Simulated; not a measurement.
Starting structure for a constructed model of the (0001) surface of wurtzite GaN, Ga-terminated, 2x2 In adatom at T4 (bottom of the slab: 3 H on 4 bottom sites).

```
CELL_PARAMETERS angstrom
      6.43695     0.00000     0.00000
     -3.21848     5.57456     0.00000
      0.00000     0.00000    30.50000
ATOMIC_POSITIONS crystal
  N  0.33333 0.16667 0.30219
  N  0.83333 0.16667 0.30219
  N  0.33333 0.66667 0.30219
  N  0.83333 0.66667 0.30219
  Ga 0.16667 0.33333 0.32338
  Ga 0.66667 0.33333 0.32338
  Ga 0.16667 0.83333 0.32338
  Ga 0.66667 0.83333 0.32338
  N  0.16667 0.33333 0.38815
  N  0.66667 0.33333 0.38815
  N  0.16667 0.83333 0.38815
  N  0.66667 0.83333 0.38815
  Ga 0.33333 0.16667 0.40934
  Ga 0.83333 0.16667 0.40934
  Ga 0.33333 0.66667 0.40934
  Ga 0.83333 0.66667 0.40934
  N  0.33333 0.16667 0.47410
  N  0.83333 0.16667 0.47410
  N  0.33333 0.66667 0.47410
  N  0.83333 0.66667 0.47410
  Ga 0.16667 0.33333 0.49529
  Ga 0.66667 0.33333 0.49529
  Ga 0.16667 0.83333 0.49529
  Ga 0.66667 0.83333 0.49529
  N  0.16667 0.33333 0.56005
  N  0.66667 0.33333 0.56005
  N  0.16667 0.83333 0.56005
  N  0.66667 0.83333 0.56005
  Ga 0.33333 0.16667 0.58124
  Ga 0.83333 0.16667 0.58124
  Ga 0.33333 0.66667 0.58124
  Ga 0.83333 0.66667 0.58124
  N  0.33333 0.16667 0.64600
  N  0.83333 0.16667 0.64600
  N  0.33333 0.66667 0.64600
  N  0.83333 0.66667 0.64600
  Ga 0.16667 0.33333 0.66719
  Ga 0.66667 0.33333 0.66719
  Ga 0.16667 0.83333 0.66719
  Ga 0.66667 0.83333 0.66719
  H  0.33333 0.16667 0.26678
  H  0.83333 0.16667 0.26678
  H  0.33333 0.66667 0.26678
  In 0.33333 0.16667 0.73322
```

Level of theory: PBE (plane waves to 420 eV, PAW).

Slab: 44 atoms, 14.2 Å thick at the start with caps and adatoms; k 4x4x1, smearing 0.025 eV, dipole-corrected; 8 atoms held, the rest relaxed; held to the start's symmetry, so lower structures may exist; no spin (no spin-polarised run to compare, though such a face may carry moments), no spin-orbit, no U. Held atoms (counted from 1): 9, 10, 11, 12, 13, 14, 15, 16.

Which atoms move most when this structure relaxes, how far, and what energy is gained?

the energy falls by 0.83 eV. In PBE it is, or lies within 0.01 eV a 1x1 cell of, the lowest of the 2 structures of its composition computed so far; subsurface sites and larger cells were not tried. Moves over a fifth of the largest (Å, atoms counted from 1):

| atom | Δx | Δy | Δz |
|---|---|---|---|
| Ga40 | 0.00 | 0.00 | -0.30 |
| Ga37 | 0.01 | -0.01 | 0.15 |
| Ga38 | -0.01 | -0.01 | 0.15 |
| Ga39 | 0.00 | 0.01 | 0.15 |
| H41 | -0.01 | 0.01 | 0.11 |
| H42 | 0.01 | 0.01 | 0.11 |
| H43 | 0.00 | -0.02 | 0.11 |
| In44 | 0.00 | 0.00 | 0.09 |
| Ga6 | 0.00 | 0.08 | -0.01 |
| Ga7 | -0.07 | -0.04 | -0.01 |
| Ga8 | 0.07 | -0.04 | -0.01 |

Path of the relaxation:

```
step  E − E_final (eV)
----  ----------------
1                0.831
2                0.219
3                0.081
4                0.016
5                0.002
6                0.000
7                0.000
```
